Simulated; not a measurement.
**Lattice constant a of insulating or semiconducting compounds of the cubic perovskite structure type: PBEsol against PBE**

unnamed code (plane waves, PAW); cells keep the symmetry of their structure type. The program is a plane-wave DFT code; potentials: the later of its two PAW sets. Static lattice, each level relaxed to under 0.1 GPa.

Here x stands for PBE a and y for PBEsol less PBE.

```csv
solid,PBE a (Å),PBEsol less PBE (Å)
SrTiO3,3.936,?
KTaO3,4.024,-0.039
KMgF3,4.054,-0.063
KZnF3,4.128,-0.075
BaZrO3,4.227,-0.047
CsPbCl3,5.733,-0.118
CsPbBr3,5.999,-0.132
```

Problem. Using a straight line, estimate the missing y at x = 3.936 from the other rows, showing the fit.

Solution. With u = x - 4.7, the rows have u = -0.6760, -0.6460, -0.5720, -0.4730, 1.0330, 1.2990. Means: u -0.0058333, y -0.0790. About the means, the sum of products is -0.16393 and the sum of squares of u is 4.1795; the slope is their ratio. Least squares gives y = -0.0792 - 0.03922·u. Residuals (row less fit): 0.0137, -0.0091, -0.0182, 0.0136, 0.0017, -0.0019; standard error 0.0141 (degrees of freedom: 4). The slope is -0.0392 with a standard error of 0.0069. At the withheld row, u = -0.7640, so y = -0.0792 - 0.03922 × (-0.7640) = -0.0492 Å. The calculation gives -0.045 Å, 0.0042 Å above the prediction (4.5 % of the range of y in the table). The row lies outside the fitted rows, so this is an extrapolation. From the scatter of the fitted rows alone, a prediction at this place has a standard error of 0.0161 Å, so the miss is 0.3 times that.

SrTiO3 is here the ideal cubic form; the compound distorts at low or room temperature. CsPbCl3 is here the ideal cubic form; the compound distorts at low or room temperature. CsPbBr3 is here the ideal cubic form; the compound distorts at low or room temperature. The rows are a random draw from the solids of this series computed here; series whose standard error about the line passes 12 to 30 % of the range of y, or with no trend, aren't shown in this form.
